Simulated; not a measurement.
Cost and result by functional for the adsorption energy of NH3 on the 1x1 (100) surface of rock-salt TiN (cut with top plane N + Ti), one in a 2x2 cell, started at the site 'bridge N-Ti (span 2.1 Å)', in the program (plane waves, PAW). Single points on the PBE structure, on one kind of machine; costs are rough ratios of the slab run's core time (references not counted) to the cheapest single point. r2SCAN's cost holds its higher cutoff (500 against 420 eV). Differences are taken against r2SCAN for comparison alone: no measured value is at hand, so the table doesn't rank accuracy.

Host crystal: rock-salt TiN, a metal or without a clear band gap (PBE).

Model: 36-atom slab, 6.5 Å thick at the start under the adsorbate (thin: gaps and levels are the slab's own), 5x5x1 mesh, Fermi-Dirac 0.1 eV, dipole correction, 16 atoms held, the rest relaxed; no symmetry held; no spin, no spin-orbit, no U, no dispersion correction. At the end it is bonded to Ti. In PBE it is, or lies within 0.03 eV of, the lowest of the starts that converged. These notes are the PBE run's. Adsorption energies are against NH3(g). A negative adsorption energy means that the adsorbate is more stable on the surface than in its reference.

```csv
functional,relative cost,adsorption energy (eV),less r2SCAN (eV)
RPBE,1,-0.31,0.39
r2SCAN,2,-0.70,0.00
PBE (the relaxed run's value),–,-0.54,0.16
```

The values span 0.39 eV, while the single points' costs differ by a factor of roughly 2. Differences are of unrounded values.

The program is a quantum-chemistry and plane-wave code.
